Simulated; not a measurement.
**GaP (R3m): band-edge transport data**

Data:

```yaml
crystal:
  lattice:
    - [0.01879, 2.73374, 2.73374]
    - [2.73374, 0.01879, 2.73374]
    - [2.73374, 2.73374, 0.01879]
  atoms:
    - { symbol: Ga, position: [0.00047, 0.00047, 0.00047] }
    - { symbol: P, position: [0.24953, 0.24953, 0.24953] }
```

The numbers are results of PBE with spin-orbit coupling, rigid bands (plane waves, PAW), not measurements. Condition of this run: uniaxial stress along [111] of -1.4 GPa (compression positive) (the target of the relaxation). How the cell was made: cell and atoms relaxed with PBEsol, then loaded as said.

```yaml
band_gap: 1.53 eV
electron conductivity mass (300 K, dilute): 0.34 mₑ
hole conductivity mass (300 K, dilute): 0.46 mₑ
effective density of states N_c (300 K): 4.3e19 cm⁻³
effective density of states N_v (300 K): 1.3e19 cm⁻³
density_of_states_mass_electrons: 1.44 mₑ
density_of_states_mass_holes: 0.66 mₑ
Seebeck coefficient, n-type 1e19 cm⁻³, 300 K: -351 μV/K
best n-type power factor at 300 K for τ = 10 fs (best axis; densities from 1e16 to 1e21 cm⁻³ tried, whether or not they can be reached): 26 μW/(cm·K²) at 3e20 cm⁻³
Seebeck coefficient, p-type 1e19 cm⁻³, 300 K: 303 μV/K
best p-type power factor at 300 K for τ = 10 fs (best axis; densities from 1e16 to 1e21 cm⁻³ tried, whether or not they can be reached): 14.1 μW/(cm·K²) at 3e20 cm⁻³
```

Rigid bands; masses and Seebeck coefficients take one relaxation time τ for all states and one kind of carrier; polarons and phonon drag are left out. Geometry: cell and atoms relaxed with PBEsol.
